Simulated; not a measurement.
ZnO under load (space group P6_3mc), the program with r2SCAN with spin-orbit coupling, rigid bands. Condition of this run: biaxial stress in the c plane of 6.6 GPa (compression positive) (the target of the relaxation). Band gap 1.18 eV, N_c = 2.25e18 cm⁻³ and N_v = 9.09e19 cm⁻³ at 300 K, conductivity masses along z (a = (3.13, 0.00, 0.00) Å; b = (-1.57, 2.71, 0.00) Å; c = (0.00, 0.00, 5.37) Å) of 0.189 mₑ (electrons) and 2.55 mₑ (holes). Take k_BT = 0.02585 eV.

Question: What thermal injection velocity √(2k_BT/πm) limits a ballistic channel along the direction named?

Answer: 1.24e7 cm/s for electrons and 3.37e6 cm/s for holes, a ratio of √(m_h/m_e) = 3.67, for dilute carriers.

Question: Find the intrinsic carrier density and the intrinsic Fermi level.

Answer: n_i = √(N_c N_v) exp(−E_g/2k_BT) = 1.43e19 × exp(−22.82) = 1.8e9 cm⁻³. The level lies (k_BT/2) ln(N_v/N_c) = 48 meV from mid-gap (positive towards the conduction band). Each 0.1 eV added to the gap lowers n_i by a factor of 6.9.

Question: A film of it is 8 nm thick, with its normal along the direction named. Estimate the confinement energies in an infinite well.

Answer: ħ²π²/(2m t²) = 0.376 eV·nm²/(m/mₑ × t²) gives 31.1 meV for electrons and 2.30 meV for holes, so the gap would widen to about 1.21 eV. Finite barriers and nonparabolic bands lower this, and with several valleys or bands the heaviest mass along the normal sets the lowest level, not this average.

Rigid bands with the computed gap; masses take one relaxation time for all states. Geometry: cell and atoms relaxed with PBEsol.
